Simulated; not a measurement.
Base system: KNbO3 (space group P4mm, No. 99; a = 3.969 Å, c = 4.067 Å). Axes: x, y, z lie along a, b, c of the conventional cell.

The change: compressive biaxial strain of 1.03 % in the plane normal to [001], as in epitaxy on a mismatched substrate; the out-of-plane cell vector and the atoms relax.

Levels (PAW): PBEsol (420 eV, no SOC); r2SCAN (500 eV, spin-orbit coupling left out); HSE06 (420 eV, no spin-orbit coupling).

At the geometry relaxed with PBEsol, these levels gave the following band gaps, in shuffled order: (a) 1.62 eV, (b) 2.07 eV, (c) 2.98 eV.

Match each gap to its level.

(a) PBEsol; (b) r2SCAN; (c) HSE06.

Single points use the geometry relaxed with PBEsol. HSE06 was sampled on its mesh, a few special points and the semilocal edge points, so its gap is an upper bound. Stability against distortions was not tested. This is not the structure that KNbO3 has at room temperature and ambient pressure.
